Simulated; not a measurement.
# P-6m2 Ti2InB2, response to strain

Base system: Ti$_{2}$InB$_{2}$ (space group P-6m2, No. 187; a = 3.082 Å, c = 7.936 Å; a layered ternary boride that has been synthesised). Axes: x lies along a and z along c of the hexagonal cell.

Strains are applied to the cell and any free atomic positions relax; under biaxial strain the out-of-plane vector relaxes too.

Levels (PAW): PBE (420 eV, no SOC); PBEsol (420 eV, spin-orbit coupling left out).

The base cell above is that of PBE; each level relaxes its own structures.

Notes on the quantities. pressure: mean of the normal stresses, compression positive.

```tsv
case	pressure, PBE	pressure, PBEsol
biaxial strain −2.73 %, plane normal [001], relaxed out of plane	7.9 GPa	8.4 GPa
biaxial strain +1.35 %, plane normal [001], relaxed out of plane	-3.3 GPa	-3.5 GPa
biaxial strain +1.63 %, plane normal [001], relaxed out of plane	-3.9 GPa	-4.1 GPa
tensor shear ε_xz = +2.27 %	0.3 GPa	0.3 GPa
```

The two levels differ by at most about 0.5 GPa. They put the cases in the same order.

Without a gap, meshes like the base's 17×17×6 leave anisotropic stresses uncertain by several tenths of a GPa, and small strain energies with them. Whether these cells are dynamically stable was not tested. All final runs are without spin polarisation. An odd electron count without spin: Ti2InB2.
